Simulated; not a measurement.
## How far to go with the plane-wave cutoff: InSb (R3m, 2 atoms in the cell)

```xyz
2
Lattice="0.0000 3.2303 3.2303 3.2303 0.0000 3.2303 3.2303 3.2303 0.0000" Properties=species:S:1:pos:R:3 pbc="T T T"
In     0.0289     0.0289     0.0289
Sb     1.6151     1.6151     1.6151
```

Level of theory: LDA (PW92), PAW files made with PBE (plane waves).

Base settings: basis.ecutwfc = 420 eV; kpoints.mp_grid.grid = 7 7 7; hamiltonian.xc = lda; hamiltonian.pseudopotentials = {kind: paw} (the program's default PAW files); scf.occupations.method = fermi_dirac; scf.occupations.width = 0.01 eV.

The second cell is the first with its lattice scaled by 0.98.

The mesh stays at the base's, so the ladder's end is converged at best in this setting alone.

The first pressure column holds the program's estimate of the finite-basis (Pulay) stress, which hides part of the cutoff error; the other is without it.

Only quantities that move along the ladder and can be compared are tabulated.

The count of work is k-points × plane waves × bands × iterations; it is no time. 

The starting cell has typed, rounded lattice constants, without a prior relaxation at this level. Its lattice was rescaled by up to half a per cent. One atom was moved a little off its site on purpose. The run gives no clean gap (levels at the Fermi energy touch, overlap or are partly filled at this smearing), which alone does not show that the compound is a metal.

Steps (basis.ecutwfc): 145 eV; 170 eV; 190 eV; 210 eV; 230 eV; 250 eV; 295 eV; 335 eV; 380 eV; 420 eV; 460 eV; 505 eV; 565 eV; 630 eV; 735 eV; 840 eV; 1010 eV.

Task: What is the coarsest basis.ecutwfc that holds the pressure within 0.1 GPa of the last step, with all finer ones?

Result: 335 eV, at 0.19 of the last step's count of work; the step before is off by 0.14 GPa.

Task: What is the coarsest basis.ecutwfc that holds the pressure without the Pulay estimate within 0.1 GPa of the last step, with all finer ones?

Result: 380 eV, at 0.23 of the last step's count of work; the step before is off by 0.23 GPa.

Task: What is the coarsest basis.ecutwfc that holds the energy of the compressed cell less the first within 1 meV/atom of the last step, with all finer ones?

Result: 335 eV, at 0.19 of the last step's count of work; the step before is off by 2.5 meV/atom.

| basis.ecutwfc | free energy less the last step's (meV/atom) | energy of the compressed cell less the first (meV/atom) | pressure (GPa) | pressure without the Pulay estimate (GPa) | largest difference of a force vector from the last step's (eV/Å) | count of work / last |
|---|---|---|---|---|---|---|
| 145 eV | 41311.01 | 41.27 | -1.79 | -739.84 | 0.993 | 0.057 |
| 170 eV | 15708.89 | -517.17 | 0.75 | -337.13 | 0.202 | 0.067 |
| 190 eV | 6811.78 | 123.53 | 1.78 | -168.11 | 0.093 | 0.083 |
| 210 eV | 2964.89 | 28.53 | -1.87 | -83.58 | 0.069 | 0.093 |
| 230 eV | 1260.54 | 7.69 | -0.35 | -40.54 | 0.036 | 0.11 |
| 250 eV | 511.95 | 24.48 | 0.02 | -18.95 | 0.028 | 0.12 |
| 295 eV | 46.41 | 19.23 | -0.02 | -2.61 | 0.000 | 0.15 |
| 335 eV | 4.31 | 16.88 | -0.15 | -0.39 | 0.001 | 0.19 |
| 380 eV | 1.44 | 16.80 | -0.15 | -0.17 | 0.000 | 0.23 |
| 420 eV | 1.00 | 16.80 | -0.16 | -0.17 | 0.000 | 0.24 |
| 460 eV | 0.66 | 16.80 | -0.16 | -0.16 | 0.000 | 0.29 |
| 505 eV | 0.51 | 16.79 | -0.16 | -0.16 | 0.000 | 0.36 |
| 565 eV | 0.32 | 16.78 | -0.16 | -0.16 | 0.000 | 0.42 |
| 630 eV | 0.11 | 16.78 | -0.16 | -0.16 | 0.000 | 0.49 |
| 735 eV | 0.02 | 16.77 | -0.16 | -0.16 | 0.000 | 0.62 |
| 840 eV | 0.01 | 16.77 | -0.16 | -0.16 | 0.000 | 0.75 |
| 1010 eV | 0.00 | 16.77 | -0.16 | -0.16 | 0.000 | 1.0 |

The energy difference between the two cells stays within 1 meV/atom of the last step's from 335 eV on, the total only from 460 eV on: much of the error is common to both cells and cancels.

At the lowest cutoff the pressure without the Pulay estimate lies 740 GPa under the last step's, the usual sign of Pulay stress in an incomplete plane-wave basis.

Keys are those of the program.
